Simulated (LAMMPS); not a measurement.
Surface tension of the liquid across the composition of Cu (fcc) with a share x of Cu sites Ni; each row has its own temperature.

Level of theory: classical MD, pair style eam, the elements' _smf7.eam files (smf7); code LAMMPS.

```csv
x,surface tension,T (K)
0.1,0.69 ± 0.02 N/m,1670
0.25,0.70 ± 0.02 N/m,1740
0.5,0.64 ± 0.02 N/m,1850
0.75,0.72 ± 0.04 N/m,1960
0.9,0.77 ± 0.03 N/m,2030
```

Errors shown are sampling errors alone.
